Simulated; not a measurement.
**Worked sum: surface energy of the Li(111) slab, the mean of its two faces**

This concerns the surface energy of the Li(111) slab, the mean of its two faces. Reaction: 24 Li (bcc) → cell A.

A: a slab of Li (bcc, Im-3m) cut along (111), 24 atoms, hexagonal cell of 4.86 Å (20.5 Å²), symmetry P-3m1 within 0.02 Å, 22.9 Å thick under 16 Å of vacuum, in-plane vectors held at the crystal's; planes from bottom to top: Li × 24; all atoms within 0.5 Å of the crystal's sites, in a cell too small to show a reconstruction; spin state with PBE: run without spin.

The program with PAW potentials; structures come from PBE relaxations, nuclei static, no net charge. The program runs with its default PAW set. Other levels take these structures. The lattices are those relaxed with PBE, so at other levels the solids can be strained, which adds to the spread. Larger cells are relaxed from a start prepared with the learned potential CHGNet till forces fall under 0.03 eV/Å, which some starts already meet. A D4 dispersion term was computed beside r2SCAN and is taken off here; LDA was run without one.

Total energies of the cells in eV, at zero smearing width. They compare only within one column; the weights balance every element.

```csv
cell,atoms,weight,r2SCAN,LDA
A: Li(111) slab,24,+1,-4921.80597,-4837.79133
Li (bcc),1,−24,-205.13288,-201.63623
```

r2SCAN: (-4921.80597) − 24 × (-205.13288) = 1.3831 eV; dividing by 2 × 20.468 Å² and converting at 16.022 J/m² per eV/Å² gives 0.54 J/m².

LDA: (-4837.79133) − 24 × (-201.63623) = 1.4781 eV; dividing by 2 × 20.468 Å² and converting at 16.022 J/m² per eV/Å² gives 0.58 J/m².
